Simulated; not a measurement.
```yaml
crystal:
  lattice:
    - [3.28548, 0.00000, 0.00000]
    - [-1.64274, 2.84531, 0.00000]
    - [0.00000, 0.00000, 24.71000]
  atoms:
    - { symbol: Se, position: [0.66667, 0.33333, 0.36280] }
    - { symbol: W, position: [0.33333, 0.66667, 0.43094] }
    - { symbol: Se, position: [0.66667, 0.33333, 0.49907] }
    - { symbol: B, position: [0.66667, 0.33333, 0.63757] }
    - { symbol: P, position: [0.33333, 0.66667, 0.63782] }
```

Values marked by level come from PBE+D3(BJ) (plane waves to 420 eV, PAW); HSE06 (plane waves to 420 eV, PAW). Geometries and values that name no level are of the first. Scalar-relativistic, without spin–orbit coupling; with elements this heavy it can move edges by tenths of an eV. Its k-point mesh 12×12×1, Fermi–Dirac width 0.01 eV. HSE06 ran on meshes of its own (9×9×1); its edges and gaps are taken over the mesh and over extra points off it, mostly where PBE has its edges. A dipole correction is on.

### Question
Name the layers and their stacking, and give its binding, gap and band alignment.

### Answer
BP-ML (1×1) on WSe2 (1×1), started at antiparallel, no shift (WSe2 trigonal-prismatic (1H); BP-ML is planar boron phosphide; facing B atop Se, held by symmetry; BP-ML a predicted or substrate-bound sheet, here free; layers strained to one cell).
```
Quantity                                                                                                          Result
---------------------------------------------------------------------------------------------------  -------------------
step of the vacuum level across the stack (top less bottom)                                                     +0.02 eV
in-plane strain of BP-ML against the same sheet relaxed alone                                                     +2.5 %
interaction energy of the frozen layers                                                                     -22.5 meV/Å²
interaction energy without the D3 term at this geometry                                                      +4.3 meV/Å²
PBE gap over the mesh and listed points off it                                                           0.79 eV, direct
valence and conduction edges under the vacuum level of the lower face                                   5.07 and 4.28 eV
HSE06 gap at the same geometry                                                                                   1.34 eV
valence and conduction offsets, upper less lower, from the shift of the potential inside the sheets   -0.20 and -0.90 eV
pair of offsets from the separate layers' vacuum levels                                               -0.17 and -0.86 eV
alignment                                                                                            type II (staggered)
```
